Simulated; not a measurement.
# N2 on monolayer 1H WS2, one in a 3x3 cell, started at the site 'bridge S-S (span 3.2 Å)'

All values below come from PBE with D3(BJ) dispersion (plane waves to 420 eV, PAW).

Model: 29-atom slab, 2x2x1 mesh, Fermi-Dirac 0.01 eV, dipole correction, 1 atoms held, the rest relaxed; no symmetry held; no spin, no spin-orbit, no U. At the end no host atom lies within bonding distance. In D3-corrected PBE it is, or lies within 0.03 eV of, the lowest of the starts that converged.

```yaml
adsorption energy against N2(g): -0.12 eV
change_of_the_step_from_the_bottom_to_the_top_vacuum_level_against_the_clean_slab: -0.017 eV
energy_released_by_relaxation: 0.32 eV
height of the binding atom over the mean of the host atoms within 0.3 Å of the top one: 3.157 Å
nearest_host_atoms_of_the_binding_atom: S at 3.60 Å, S at 3.60 Å, S at 3.79 Å
largest_move_of_a_host_atom: 0.01 Å
note: the adsorbate left its starting site by 0.7 Å
cost: roughly 13 core-minutes
```

A negative adsorption energy means that the adsorbate is more stable on the surface than in its reference.
